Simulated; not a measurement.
We consider rutile ZnF2, described by HSE06 (PAW).

Numerical settings: plane-wave cutoff 460 eV, 6×6×8 k mesh (along the axes of the cell as run), Fermi–Dirac smearing 0.01 eV, scalar-relativistic PAW data made under PBE.

Cell (measured lattice):

```
ZnF2
1.0
    4.70400     0.00000     0.00000
    0.00000     4.70400     0.00000
    0.00000     0.00000     3.13400
Zn F
2 4
Direct
  0.00000   0.00000   0.00000
  0.50000   0.50000   0.50000
  0.30240   0.30240   0.00000
  0.80240   0.19760   0.50000
  0.19760   0.80240   0.50000
  0.69760   0.69760   0.00000
```

### Question
Predict the band gap.

### Answer

band gap: 6.14 eV (on the SCF k mesh) (direct)

Measured, for comparison: band gap 7.5 ± 0.5 eV (temperature not stated, midpoint of the printed range; as tabulated in Kurzydłowski et al. (2020), arXiv:1912.01850). Computed (rounded) less measured: band gap not scored (a reference that its source doubts or gives as a wide range).

Note: cell and atoms aren't relaxed at this level (largest force component 0.04 eV/Å, pressure 1.9 GPa).

Computed values are for the static lattice.

Computing time: very roughly 2.6 core-minutes.
